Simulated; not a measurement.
Starting structure for NH2 on the 1x1 (10-10) surface of wurtzite GaN (cut with top plane Ga + N), one in a 2x1 cell, started at the site 'hollow Ga-Ga-N-N'.

Host crystal: wurtzite GaN, with a band gap (PBE, scalar-relativistic without spin-orbit coupling).

```xyz
35
Lattice="6.4370 0.0000 0.0000 0.0000 5.2431 0.0000 0.0000 0.0000 28.5000" Properties=species:S:1:pos:R:3 pbc="T T T"
Ga     1.6092     5.3905     9.8846
Ga     4.8277     5.3905     9.8846
N      1.6092     1.9573     9.6229
N      4.8277     1.9573     9.6229
Ga     0.0000     2.5832    10.4285
Ga     3.2185     2.5832    10.4285
N      0.0000     4.5528    10.5107
N      3.2185     4.5528    10.5107
Ga     0.0000     5.2433    12.4420
Ga     3.2185     5.2433    12.4420
N      0.0000     1.9626    12.3899
N      3.2185     1.9626    12.3899
Ga     1.6092     2.5945    13.2937
Ga     4.8277     2.5945    13.2937
N      1.6092     4.5739    13.3201
N      4.8277     4.5739    13.3201
Ga     1.6092     5.2160    15.2063
Ga     4.8277     5.2160    15.2063
N      1.6092     1.9523    15.1799
N      4.8277     1.9523    15.1799
Ga     0.0000     2.6217    16.0580
Ga     3.2185     2.6217    16.0580
N      0.0000     4.5842    16.1101
N      3.2185     4.5842    16.1101
Ga     0.0000     5.2047    18.0715
Ga     3.2185     5.2047    18.0715
N      0.0000     1.9312    17.9893
N      3.2185     1.9312    17.9893
Ga     1.6092     2.7690    18.6154
Ga     4.8277     2.7690    18.6154
N      1.6092     4.5788    18.8771
N      4.8277     4.5788    18.8771
N      0.1706     3.5680    19.6771
H      0.9906     3.5680    20.2571
H     -0.6494     3.5680    20.2571
```

All values below come from PBE (plane waves to 420 eV, PAW).

Slab: 35 atoms, 9.3 Å thick at the start under the adsorbate (thin: gaps and levels are the slab's own); k 3x4x1, smearing 0.01 eV, dipole-corrected; 16 atoms held, the rest relaxed; no symmetry held; spin-polarised, no spin-orbit, no U, no dispersion correction. Held atoms (counted from 1): 1, 2, 3, 4, 5, 6, 7, 8, 9, 10, 11, 12, 13, 14, 15, 16.

Problem. Which atoms move most when this structure relaxes, how far, and what energy is gained?

Solution. the energy falls by 5.74 eV. The run ends with a moment of 1.0 μB a cell. At the end it is bonded to Ga. In PBE it is, or lies within 0.03 eV of, the lowest of the starts that converged. Moves over a fifth of the largest (Å, atoms counted from 1):

| atom | Δx | Δy | Δz |
|---|---|---|---|
| H34 | 1.41 | -1.99 | 0.84 |
| H35 | 1.93 | -0.84 | 1.16 |
| N33 | 1.38 | -1.56 | 1.07 |

Path of the relaxation:

```csv
step,E − E_final (eV)
1,5.738
6,0.947
11,0.179
16,0.032
20,0.008
27,0.002
33,0.001
38,0.000
```
